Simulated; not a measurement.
We look at the energy change from cell B to cell A (net 2 F added and 2 H added, other atoms rearranged, in a 2 × 2 slab cell). Reaction: cell B + 2 HF (gas) → cell A. Negative: the products are lower in energy.

Cell A: a slab of SiO2 (quartz, P3₁21) cut along (0001), 100 atoms, hexagonal cell of 9.83 Å (83.7 Å²), symmetry P1 within 0.02 Å, 13.5 Å thick under 17 Å of vacuum, in-plane vectors held at the crystal's; planes from bottom to top: H8O8 | Si4 | O4 × 2 | Si4 | O8 | Si4 | O4 × 2 | Si4 | O8 | Si4O4 × 2 | H7O8 | H2 | HF2, its two faces unlike (dipole correction applied); added, foreign or displaced atoms, above the top plane and within the planes: eight times H bound to 1 O at 0.99 Å; five times H bound to 1 O at 0.98 Å; two times H bound to 1 O at 1.00 Å; H bound to 1 O at 1.01 Å; HF with no bond to the solid, its F taking a hydrogen bond from a surface OH (F···O 2.61 Å); HF with no bond to the solid, its nearest contact H···O 1.45 Å; spin state with PBE: run without spin, k-point mesh 3×3×1.
```
CELL_PARAMETERS angstrom
      9.83352     0.00000     0.00000
     -4.91676     8.51608     0.00000
      0.00000     0.00000    30.95872
ATOMIC_POSITIONS crystal
  Si 0.22332 0.99270 0.32419
  Si 0.98266 0.23507 0.38284
  Si 0.25140 0.27588 0.44191
  O  0.16426 0.10099 0.29971
  O  0.33406 0.07074 0.36664
  O  0.41566 0.31059 0.41954
  O  0.11144 0.20251 0.40615
  O  0.05975 0.34351 0.34025
  O  0.31210 0.42589 0.29268
  Si 0.23206 0.01633 0.50049
  Si 0.00514 0.25744 0.56091
  Si 0.27013 0.26999 0.61869
  O  0.20199 0.15372 0.48219
  O  0.37850 0.08797 0.53413
  O  0.43059 0.28468 0.59921
  O  0.14975 0.23935 0.57895
  O  0.07279 0.39754 0.52515
  O  0.27568 0.44013 0.46085
  Si 0.22566 0.49359 0.32486
  Si 0.98286 0.73493 0.38286
  Si 0.25485 0.77929 0.44083
  O  0.16727 0.60315 0.30094
  O  0.33760 0.56940 0.36737
  O  0.41818 0.81645 0.41755
  O  0.11160 0.70173 0.40602
  O  0.05842 0.84230 0.33997
  O  0.31203 0.92612 0.29249
  Si 0.23553 0.52044 0.50101
  Si 0.01251 0.74235 0.55997
  Si 0.28106 0.77129 0.61844
  O  0.21233 0.66063 0.48158
  O  0.38157 0.58785 0.53495
  O  0.44340 0.79029 0.59890
  O  0.15860 0.72581 0.57795
  O  0.07469 0.88646 0.52537
  O  0.27649 0.94298 0.45949
  Si 0.72138 0.99115 0.32420
  Si 0.48029 0.23452 0.38389
  Si 0.75819 0.28287 0.44060
  O  0.66020 0.09726 0.29944
  O  0.83367 0.07224 0.36614
  O  0.92048 0.31733 0.41720
  O  0.61405 0.20680 0.40608
  O  0.55359 0.34538 0.34141
  O  0.80490 0.41980 0.29348
  Si 0.74046 0.02495 0.50064
  Si 0.50659 0.24932 0.55727
  Si 0.75439 0.25548 0.61822
  O  0.71381 0.16240 0.48092
  O  0.87477 0.09500 0.53813
  O  0.92895 0.29751 0.60252
  O  0.65126 0.22999 0.57495
  O  0.57486 0.39365 0.52276
  O  0.78445 0.44784 0.45965
  Si 0.71950 0.49180 0.32468
  Si 0.48368 0.73503 0.38393
  Si 0.76277 0.78575 0.44203
  O  0.66271 0.60000 0.29918
  O  0.83290 0.57234 0.36642
  O  0.92240 0.81808 0.41743
  O  0.61570 0.71017 0.40836
  O  0.55808 0.84065 0.34068
  O  0.80953 0.92387 0.29248
  Si 0.74029 0.52176 0.50063
  Si 0.51466 0.75114 0.55663
  Si 0.76952 0.76320 0.61644
  O  0.72013 0.66519 0.48236
  O  0.88129 0.58256 0.53618
  O  0.93385 0.77363 0.60223
  O  0.66406 0.73746 0.57320
  O  0.57456 0.89106 0.52094
  O  0.79523 0.95285 0.46141
  O  0.18798 0.11268 0.64987
  O  0.33645 0.43619 0.64427
  O  0.21417 0.62506 0.65275
  O  0.33746 0.94057 0.64144
  O  0.67898 0.09329 0.64694
  O  0.76820 0.39627 0.64983
  O  0.67365 0.60264 0.64614
  O  0.82812 0.92699 0.64240
  H  0.23072 0.21534 0.29507
  H  0.42754 0.48593 0.29245
  H  0.07272 0.05514 0.65072
  H  0.27737 0.49259 0.64938
  H  0.23382 0.71719 0.29578
  H  0.42762 0.98641 0.29263
  H  0.17267 0.63668 0.68104
  H  0.27066 0.98788 0.64669
  H  0.72529 0.21210 0.29518
  H  0.92020 0.47927 0.29337
  H  0.56397 0.04077 0.65021
  H  0.72722 0.47030 0.64419
  H  0.72917 0.71445 0.29466
  H  0.92494 0.98435 0.29241
  H  0.55782 0.55238 0.64726
  H  0.76176 0.97591 0.64618
  F  0.09949 0.65245 0.72602
  H  0.99366 0.56047 0.72873
  F  0.83719 0.42047 0.72667
  H  0.80496 0.40607 0.69543
```

Cell B: a slab of SiO2 (quartz, P3₁21) cut along (0001), 96 atoms, hexagonal cell of 9.83 Å (83.7 Å²), symmetry C2 within 0.02 Å, 11.0 Å thick under 18 Å of vacuum, in-plane vectors held at the crystal's; planes from bottom to top: H8O8 | Si4 | O4 × 2 | Si4 | O8 | Si4 | O4 × 2 | Si4 | O8 | Si4 | O4 × 2 | Si4 | H8O8; added, foreign or displaced atoms, within the planes: eight times H bound to 1 O at 0.99 Å; eight times H bound to 1 O at 0.98 Å; spin state with PBE: run without spin, k-point mesh 3×3×1.
```
CELL_PARAMETERS angstrom
      9.83352     0.00000     0.00000
     -4.91676     8.51608     0.00000
      0.00000     0.00000    28.82139
ATOMIC_POSITIONS crystal
  Si 0.22300 0.98545 0.34944
  Si 0.98292 0.22846 0.41268
  Si 0.25735 0.27447 0.47490
  O  0.16380 0.09338 0.32304
  O  0.33493 0.06424 0.39477
  O  0.41977 0.30911 0.44975
  O  0.11361 0.19855 0.43766
  O  0.05800 0.33660 0.36671
  O  0.31013 0.41689 0.31544
  Si 0.23864 0.01516 0.53877
  Si 0.01319 0.24322 0.60103
  Si 0.27304 0.26050 0.66434
  O  0.21306 0.15445 0.51842
  O  0.38260 0.08297 0.57594
  O  0.43796 0.27599 0.64704
  O  0.16104 0.22743 0.61903
  O  0.07634 0.38728 0.56393
  O  0.28298 0.43937 0.49524
  Si 0.22310 0.48575 0.34938
  Si 0.98284 0.72791 0.41269
  Si 0.25724 0.77430 0.47498
  O  0.16457 0.59382 0.32275
  O  0.33510 0.56473 0.39468
  O  0.41971 0.80919 0.44981
  O  0.11335 0.69798 0.43779
  O  0.05819 0.83571 0.36667
  O  0.31048 0.91757 0.31530
  Si 0.23877 0.51503 0.53879
  Si 0.01320 0.74342 0.60104
  Si 0.27308 0.76058 0.66430
  O  0.21326 0.65445 0.51852
  O  0.38255 0.58266 0.57602
  O  0.43804 0.77615 0.64699
  O  0.16108 0.72761 0.61900
  O  0.07629 0.88762 0.56400
  O  0.28261 0.93915 0.49527
  Si 0.72306 0.98570 0.34939
  Si 0.48283 0.22795 0.41272
  Si 0.75731 0.27437 0.47498
  O  0.66437 0.09363 0.32275
  O  0.83509 0.06482 0.39468
  O  0.91976 0.30926 0.44981
  O  0.61343 0.19810 0.43779
  O  0.55806 0.33575 0.36669
  O  0.81019 0.41727 0.31530
  Si 0.73882 0.01504 0.53877
  Si 0.51319 0.24341 0.60102
  Si 0.77300 0.26053 0.66429
  O  0.71331 0.15446 0.51851
  O  0.88257 0.08265 0.57601
  O  0.93796 0.27605 0.64701
  O  0.66104 0.22753 0.61898
  O  0.57632 0.38766 0.56399
  O  0.78269 0.43921 0.49528
  Si 0.72290 0.48538 0.34942
  Si 0.48289 0.72838 0.41270
  Si 0.75740 0.77447 0.47490
  O  0.66383 0.59336 0.32300
  O  0.83496 0.56420 0.39473
  O  0.91973 0.80907 0.44971
  O  0.61354 0.69843 0.43770
  O  0.55803 0.83651 0.36673
  O  0.81019 0.91692 0.31545
  Si 0.73871 0.51520 0.53879
  Si 0.51322 0.74325 0.60102
  Si 0.77301 0.76051 0.66434
  O  0.71324 0.65455 0.51844
  O  0.88263 0.58294 0.57597
  O  0.93796 0.77603 0.64705
  O  0.66105 0.72743 0.61903
  O  0.57637 0.88725 0.56390
  O  0.78305 0.93941 0.49522
  O  0.18582 0.10488 0.69838
  O  0.33191 0.42736 0.69086
  O  0.18583 0.60487 0.69831
  O  0.33196 0.92738 0.69086
  O  0.68573 0.10487 0.69831
  O  0.83191 0.42738 0.69082
  O  0.68578 0.60488 0.69838
  O  0.83187 0.92737 0.69086
  H  0.22988 0.20783 0.31806
  H  0.42555 0.47703 0.31529
  H  0.07041 0.04967 0.69852
  H  0.26586 0.47579 0.69577
  H  0.23069 0.70828 0.31785
  H  0.42589 0.97784 0.31518
  H  0.07042 0.54964 0.69845
  H  0.26588 0.97575 0.69581
  H  0.73042 0.20810 0.31784
  H  0.92559 0.47755 0.31513
  H  0.57031 0.04965 0.69845
  H  0.76582 0.47574 0.69578
  H  0.72994 0.70781 0.31803
  H  0.92561 0.97709 0.31533
  H  0.57037 0.54966 0.69852
  H  0.76578 0.97576 0.69578
```

Reference: an isolated HF molecule (singlet) in a box of 11 × 11 × 13 Å.

All numbers come from an electronic-structure code, plane waves with PAW, the program's default PAW set, cutoff 420 eV, 500 eV for r2SCAN. The structures are at rest with PBE+D3(BJ), within the held lattices; other levels are single points on them. HSE06 runs on coarser k-point meshes, mended by the PBE difference between the two meshes. Neutral cells; Fermi-Dirac smearing of at most 0.05 eV in the solids, energies taken to zero width. The lattices are those relaxed with PBE+D3(BJ), so at other levels the solids can be strained, which adds to the spread. Larger cells are relaxed on a coarser mesh till forces fall under 0.03 eV/Å, which some starts already meet. A dispersion term (D3(BJ), or D4 for r2SCAN) was computed beside these levels and is taken off wherever the name lacks it. Nuclei at rest; no vibrational terms. Cells are local rest points, mostly with their start's symmetry. Values are for these cell sizes. Cell B has symmetry C2 within 0.02 Å and got no random move, so less symmetric positions, which may lie lower, weren't tried.

Problem. Give the value at the level HSE06.

Solution. -0.90 eV, for cell B + 2 HF (gas) → cell A.

Problem. How does the value move with the functional?

Solution. 
```json
[
 {"Functional": "PBE", "value (eV)": "-0.97", "less HSE06": "-0.07"},
 {"Functional": "PBE+D3(BJ)", "value (eV)": "-1.08", "less HSE06": "-0.18"},
 {"Functional": "r2SCAN", "value (eV)": "-0.96", "less HSE06": "-0.06"},
 {"Functional": "r2SCAN+D4", "value (eV)": "-1.02", "less HSE06": "-0.12"}
]
```

The levels shown span 0.18 eV, from PBE+D3(BJ) (-1.08) to HSE06 (-0.90).
